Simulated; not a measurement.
Input:

End structure of N2 on monolayer 1H WS2, one in a 3x3 cell, started at the site 'top S':

```yaml
crystal:
  lattice:
    - [9.56220, 0.00000, 0.00000]
    - [-4.78110, 8.28111, 0.00000]
    - [0.00000, 0.00000, 22.50000]
  atoms:
    - { symbol: W, position: [0.11109, 0.22225, 0.49990] }
    - { symbol: W, position: [0.11109, 0.55544, 0.49996] }
    - { symbol: W, position: [0.11096, 0.88858, 0.49982] }
    - { symbol: W, position: [0.44449, 0.22225, 0.49990] }
    - { symbol: W, position: [0.44444, 0.55556, 0.50000] }
    - { symbol: W, position: [0.44439, 0.88882, 0.49996] }
    - { symbol: W, position: [0.77777, 0.22220, 0.49998] }
    - { symbol: W, position: [0.77768, 0.55544, 0.49996] }
    - { symbol: W, position: [0.77777, 0.88882, 0.49996] }
    - { symbol: S, position: [0.22205, 0.11076, 0.56925] }
    - { symbol: S, position: [0.22219, 0.44435, 0.56960] }
    - { symbol: S, position: [0.22211, 0.77770, 0.56955] }
    - { symbol: S, position: [0.55545, 0.11109, 0.56958] }
    - { symbol: S, position: [0.55550, 0.44435, 0.56960] }
    - { symbol: S, position: [0.55556, 0.77778, 0.56960] }
    - { symbol: S, position: [0.88897, 0.11109, 0.56958] }
    - { symbol: S, position: [0.88888, 0.44443, 0.56959] }
    - { symbol: S, position: [0.88892, 0.77770, 0.56955] }
    - { symbol: S, position: [0.22219, 0.11104, 0.43027] }
    - { symbol: S, position: [0.22231, 0.44450, 0.43032] }
    - { symbol: S, position: [0.22225, 0.77756, 0.43029] }
    - { symbol: S, position: [0.55559, 0.11105, 0.43034] }
    - { symbol: S, position: [0.55553, 0.44450, 0.43032] }
    - { symbol: S, position: [0.55553, 0.77773, 0.43036] }
    - { symbol: S, position: [0.88879, 0.11105, 0.43034] }
    - { symbol: S, position: [0.88885, 0.44437, 0.43035] }
    - { symbol: S, position: [0.88865, 0.77756, 0.43029] }
    - { symbol: N, position: [0.28604, 0.23876, 0.71670] }
    - { symbol: N, position: [0.22568, 0.11802, 0.73733] }
```

Set-up: 29 atoms; mesh 2x2x1; 0.01 eV smearing; dipole correction on; 1 atoms held, the rest relaxed; held to the part of the start's symmetry that mesh and held atoms allow; no spin, no spin-orbit, no U. At the end no host atom lies within bonding distance. In D3-corrected PBE it is, or lies within 0.03 eV of, the lowest of the starts that converged.

A negative adsorption energy means that the adsorbate is more stable on the surface than in its reference.

What change of the step from the bottom to the top vacuum level, against the clean slab does PBE with D3(BJ) dispersion give?

-0.010 eV

What adsorption energy against N2(g) does PBE with D3(BJ) dispersion give?

-103 meV
